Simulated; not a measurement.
## CsPbCl3 under a change: strain tensor (xx, yy, zz, yz, xz, xy) = (−0.97, −0.41, −1.55, +0.35, −1.01, −0.22) %

The reference is CsPbCl$_{3}$ in the cubic perovskite structure (space group Pm-3m, No. 221; a = 5.736 Å). Axes: x, y, z lie along the cube axes.

Modification: strain tensor (xx, yy, zz, yz, xz, xy) = (−0.97, −0.41, −1.55, +0.35, −1.01, −0.22) %, atoms relaxed at fixed cell.

Computed with PBE/PAW, no spin-orbit coupling. Settings: 6×6×6 k-points, 0.05 eV Fermi–Dirac smearing.

- Volume per atom = 36.64 Å³ (base 37.74 Å³)
- Space group = P-1 (No. 2) (base Pm-3m (No. 221))
- Shortest interatomic distance = 2.824 Å (base 2.868 Å)
- Energy relative to the base (free energy F) = +2.9 meV/atom
- Pressure (mean of the normal stresses, compression positive) = 0.70 GPa (base 0.00 GPa)
- Band gap = 2.06 eV (base 2.21 eV)
- Gap character = direct at R
- Valley order (the lowest conduction-band minima on the path, energy above the VBM, named in the base's zone) = R along [111] 2.06 eV; M along [011] 2.59 eV; M along [101] 2.60 eV; M along [110] 2.61 eV; Γ 3.53 eV (base R along ⟨111⟩ 2.21 eV; Γ 3.67 eV)
- Stress (xx, yy, zz, yz, xz, xy; compression positive) = (0.69, 0.43, 0.97, -0.03, 0.10, 0.02) GPa

Cost of the whole job for the changed cell (relaxation, final SCF and bands): about 2.7 core-minutes (a rough figure).

Spin-orbit coupling, missing from the scalar runs, can matter with Pb. No phonon test of stability was made. Many cubic perovskites are stable only at high temperature; tilts and polar distortions were not tested. This is not the structure that CsPbCl3 has at room temperature and ambient pressure. k-point labels follow each cell's own Brillouin zone.
